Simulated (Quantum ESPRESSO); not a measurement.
Quantum ESPRESSO 7.5, DFT, PBE, plane waves, PseudoDojo 0.5 standard norm-conserving PBE (local tails restored to the Coulomb form): unreconstructed Si(100) slab of 13 layers, 1x1, atoms displaced (Si13), unrelaxed, 13 atoms. Basis and mesh were picked for this test and aren't claimed converged.

| Quantity | Value |
|---|---|
| cell | 3.84, 3.84, 25.29 Å; 90, 90, 90° |
| distance to the nearest atom | 2.08 to 2.30 Å |
| task | scf |
| k mesh | 5×5×1 |
| ecutwfc | 36 Ry |
| ecutrho | 144 Ry |
| occupations | smearing |
| smearing | mv |
| degauss | 0.02 Ry |
| conv_thr | 1.3e-08 Ry |
| tprnfor | true |
| tstress | false |
| k-point pools (-nk) | 8 |
| diagonalization | david (default) |
| k-points computed | 13 |
| bands | 31 |
| electrons | 52 |
| G-vectors of the density | 73351 |
| FFT grid | 27×27×192 |

One run each.

All on 8 ranks. Base settings, kept where nothing else is said: mixing_mode = plain (default), mixing_beta = 0.7 (default), mixing_ndim = 8 (default). The settings tried:
- mixing_ndim = 2
- mixing_mode = TF, mixing_beta = 1
- mixing_mode = local-TF, mixing_beta = 0.4
- mixing_beta = 0.4
- mixing_mode = TF
- mixing_ndim = 4
- mixing_mode = local-TF
- mixing_ndim = 16
- mixing_mode = local-TF, mixing_beta = 0.1
- mixing_beta = 0.1
- mixing_mode = TF, mixing_beta = 0.4
- mixing_beta = 1
- mixing_mode = TF, mixing_beta = 0.2
- mixing_beta = 0.2
- mixing_mode = TF, mixing_beta = 0.1
- the base settings
- mixing_mode = local-TF, mixing_beta = 0.2

Question: Predict which of these converge in the fewest SCF iterations.

Answer: Fewest SCF iterations, with those close behind: mixing_mode = local-TF (13); mixing_mode = local-TF, mixing_beta = 0.4 (16). Most among those that reach the base run's result: mixing_ndim = 4 (51). No count from: mixing_ndim = 2 (unfinished when stopped at the time that we allowed, after 50 SCF iterations). All the others converged.

```tsv
setting	SCF iterations	end
mixing_mode = local-TF	13	converged
mixing_mode = local-TF, mixing_beta = 0.4	16	converged
mixing_mode = TF	17	converged
mixing_mode = TF, mixing_beta = 1	17	converged
mixing_ndim = 16	17	converged
mixing_mode = local-TF, mixing_beta = 0.2	18	converged
mixing_beta = 0.2	19	converged
mixing_beta = 0.4	19	converged
the base settings	20	converged
mixing_mode = TF, mixing_beta = 0.4	21	converged
mixing_beta = 0.1	24	converged
mixing_beta = 1	24	converged
mixing_mode = TF, mixing_beta = 0.2	28	converged
mixing_mode = local-TF, mixing_beta = 0.1	29	converged
mixing_mode = TF, mixing_beta = 0.1	39	converged
mixing_ndim = 4	51	converged
```
